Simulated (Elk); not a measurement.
**Input and output of a self-consistent single point for AgCl (Fm-3m, 2 atoms in the cell) (Elk)**

Level of theory: Elk with PBEsol, all-electron FP-LAPW, Elk's shipped species files, LAPW+lo basis.

Input as run:

```
tasks
  0

xctype
  22

rgkmax
  7.5

gmaxvr
  16.0

nxoapwlo
  1

stype
  0

swidth
  0.0001

maxscl
  100

avec
    0.0000000000    5.2395774853    5.2395774853
    5.2395774853    0.0000000000    5.2395774853
    5.2395774853    5.2395774853    0.0000000000

sppath
  'species/'

atoms
  2
  'Ag.in'
  1
  0.0000000000  0.0000000000  0.0000000000    0.0 0.0 0.0
  'Cl.in'
  1
  0.5000000000  0.5000000000  0.5000000000    0.0 0.0 0.0

ngridk
  10 10 10
```

Log, with long lists cut:

```
│ Elk code version 10.2.4 │

All units are atomic (Hartree, Bohr, etc.)

│ Ground-state run starting from atomic densities │

Lattice vectors :
   0.000000000       5.239577485       5.239577485
   5.239577485       0.000000000       5.239577485
   5.239577485       5.239577485       0.000000000

Unit cell volume      :    287.6860462
Brillouin zone volume :   0.8622253903

Muffin-tin inner radius fraction :   0.1000000000E-01

Nuclei treated as point charges

Species :    1 (Ag)
 parameters loaded from : Ag.in
 name : silver
 nuclear charge    :   -47.00000000
 electronic charge :    47.00000000
 atomic mass :    196631.6997
 muffin-tin radius :    2.600000000
 number of radial points in muffin-tin :    597
 atomic positions (lattice), magnetic fields (Cartesian) :
   1 :   0.00000000  0.00000000  0.00000000    0.00000000  0.00000000  0.00000000

Species :    2 (Cl)
 parameters loaded from : Cl.in
 name : chlorine
 nuclear charge    :   -17.00000000
 electronic charge :    17.00000000
 atomic mass :    64626.86545
 muffin-tin radius :    2.200000000
 number of radial points in muffin-tin :    397
 atomic positions (lattice), magnetic fields (Cartesian) :
   1 :   0.50000000  0.50000000  0.50000000    0.00000000  0.00000000  0.00000000

Total number of atoms per unit cell :    2

Spin treatment :
 spin-unpolarised

Number of Bravais lattice symmetries :   48
Number of crystal symmetries         :   48
Crystal has inversion symmetry
Real symmetric eigensolver will be used

k-point grid :     10    10    10
k-point offset :    0.000000000       0.000000000       0.000000000
k-point set is reduced with full crystal symmetry group
Total number of k-points :       47

Muffin-tin radius times maximum |G+k| :    7.500000000
 using average radius
Maximum |G+k| for APW functions       :    3.125000000
Maximum (1/2)|G+k|²                   :    4.882812500
Maximum |G| for potential and density :    16.00000000
 potential will be trimmed for |G| > 2 gkmax
Constant for pseudocharge density :   10
Radial integration step length :    4

G-vector grid sizes :     40    40    40
Number of G-vectors :    19891

Maximum angular momentum used for
 APW functions                      :    8
 outer part of muffin-tin           :    6
 inner part of muffin-tin           :    1

Total nuclear charge    :   -64.00000000
Total core charge       :    38.00000000
Total valence charge    :    26.00000000
Total excess charge     :    0.000000000
Total electronic charge :    64.00000000

Effective Wigner radius, rₛ :    1.023803802

Number of empty states         :    8
Total number of valence states :   21
Total number of core states    :   38

Total number of local-orbitals :   23

Exchange-correlation functional :     22     0     0
 PBEsol, Phys. Rev. Lett. 100, 136406 (2008)
 gradient requirement :    1
 generalised gradient approximation (GGA)

Smearing type :    0
 Gaussian
Smearing width :   0.1000000000E-03
Effective electronic temperature (K) :    31.57750248

Mixing type :    3
 Broyden mixing, J. Phys. A: Math. Gen. 17, L317 (1984)

Kohn-Sham potential initialised from atomic data

│ Self-consistent loop started │
│ Loop number : 1 │
 total energy                :     -5779.14080588
│ Loop number : 2 │
 total energy                :     -5779.21540945
RMS change in Kohn-Sham potential (target) :   0.2898959875     (  0.1000000000E-05)
Absolute change in total energy (target)   :   0.7460356837E-01 (  0.1000000000E-03)
│ Loop number : 3 │
 total energy                :     -5778.97566431
RMS change in Kohn-Sham potential (target) :   0.2802750974     (  0.1000000000E-05)
Absolute change in total energy (target)   :   0.2210942490     (  0.1000000000E-03)
│ Loop number : 4 │
 total energy                :     -5776.96731655
RMS change in Kohn-Sham potential (target) :   0.1215481082     (  0.1000000000E-05)
Absolute change in total energy (target)   :    2.063621326     (  0.1000000000E-03)
│ Loop number : 5 │
 total energy                :     -5776.01259606
RMS change in Kohn-Sham potential (target) :   0.3748226985E-01 (  0.1000000000E-05)
Absolute change in total energy (target)   :    1.470625817     (  0.1000000000E-03)
│ Loop number : 6 │
 total energy                :     -5775.76048157
RMS change in Kohn-Sham potential (target) :   0.8883855188E-02 (  0.1000000000E-05)
Absolute change in total energy (target)   :   0.6197709438     (  0.1000000000E-03)
│ Loop number : 7 │
 total energy                :     -5775.69323190
RMS change in Kohn-Sham potential (target) :   0.4046107334E-03 (  0.1000000000E-05)
Absolute change in total energy (target)   :   0.2221924094     (  0.1000000000E-03)
│ Loop number : 8 │
 total energy                :     -5775.70565888
RMS change in Kohn-Sham potential (target) :   0.1750866262E-03 (  0.1000000000E-05)
Absolute change in total energy (target)   :   0.4312111628E-01 (  0.1000000000E-03)
│ Loop number : 9 │
 total energy                :     -5775.70386257
RMS change in Kohn-Sham potential (target) :   0.9707697133E-04 (  0.1000000000E-05)
Absolute change in total energy (target)   :   0.1257659263E-01 (  0.1000000000E-03)
│ Loop number : 10 │
 total energy                :     -5775.70341797
RMS change in Kohn-Sham potential (target) :   0.2415746650E-04 (  0.1000000000E-05)
Absolute change in total energy (target)   :   0.3588750660E-02 (  0.1000000000E-03)
│ Loop number : 11 │
 total energy                :     -5775.70318669
RMS change in Kohn-Sham potential (target) :   0.4549380875E-05 (  0.1000000000E-05)
Absolute change in total energy (target)   :   0.1128465216E-02 (  0.1000000000E-03)
│ Loop number : 12 │
 total energy                :     -5775.70320230
RMS change in Kohn-Sham potential (target) :   0.9177135090E-06 (  0.1000000000E-05)
Absolute change in total energy (target)   :   0.2665034681E-03 (  0.1000000000E-03)
│ Loop number : 13 │
 total energy                :     -5775.70320610
RMS change in Kohn-Sham potential (target) :   0.4333423465E-06 (  0.1000000000E-05)
Absolute change in total energy (target)   :   0.6283008679E-04 (  0.1000000000E-03)
Convergence targets achieved

│ Loop number : 14 │

Energies :
 Fermi                       :     0.113161916905
 sum of eigenvalues          :     -3444.58361677
 electron kinetic            :      6022.89103757
 core electron kinetic       :      5807.20837948
 Coulomb                     :     -11624.1028062
 Coulomb potential           :     -9238.44853949
 nuclear-nuclear             :     -528.812142521
 electron-nuclear            :     -12952.1327878
 Hartree                     :      1856.84212417
 Madelung                    :     -7004.87853644
 xc potential                :     -229.026114843
 exchange                    :     -170.905457596
 correlation                 :     -3.58598501841
 total energy                :     -5775.70321123

Density of states at Fermi energy :   0.8274245445E-05
 (states/Hartree/unit cell)

Estimated indirect band gap :   0.2587491693E-01
 from k-point      6 to k-point      1
Estimated direct band gap   :   0.1084063109
 at k-point      2

Charges :
 core                        :    38.00000000
 valence                     :    26.00000000
 interstitial                :    2.631473454
 muffin-tins (core leakage)
  species :    1 (Ag)
   atom    1                 :    45.77454188     (  0.1339540034E-08)
  species :    2 (Cl)
   atom    1                 :    15.59398467     (  0.1539104196E-04)
 total in muffin-tins        :    61.36852655
 total calculated charge     :    63.99883469
 total charge                :    64.00000000
 error                       :   0.1165310458E-02

│ Self-consistent loop stopped │
```

The run converged in 14 iterations. The count includes the last loop, which Elk runs after its targets are met.

The starting cell comes from a database of computed structures (which also holds hypothetical and non-ambient phases and stackings), without a prior relaxation at this level. Values depend on the basis (sphere radii, cutoffs, local orbitals), which need not be converged.
